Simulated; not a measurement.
**Migration barriers: interstitial H in RbAlF4 (P4/mmm), charge state +1**

System: interstitial H in RbAlF4 (P4/mmm) (charge state +1). These are PBE, PAW (plane waves to 420 eV) values and carry that method's errors.

P4/mmm is the high-temperature phase of RbAlF4; at room temperature its AlF6 octahedra are rotated, in a pattern that this cell (3×3×2 repeats) cannot hold, so the barrier may differ there.

Cell of 108 host sites held at the relaxed PBE lattice; the Γ point alone; Fermi-Dirac width 0.01 eV, spin-restricted; finite-size errors left in. No zero-point or tunnelling terms. The charge state is imposed; whether it is stable for some Fermi level was not computed. Sites that were not tried may lie lower.

Barriers: single points on a 2×2×2 k-point mesh shifted by half a step at the bands' geometries.

```csv
Route,Start site over the lowest site run (eV),Hop (Å),Forward barrier (eV),Backward barrier (eV),Neighbours at the start,Neighbours at the saddle,Saddle order,"Forward, on the band's own sampling (eV)"
"several atoms move together, H the farthest",0.00,2.63,0.70,0.70,"F at 1.15, F at 1.16, F at 2.19 Å",F at 0.95 Å,"inconclusive, on a symmetry element",0.70
```

Paths come from climbing-image nudged elastic band runs.  A band can be held on a symmetry element, so unchecked saddle points there may be too high.
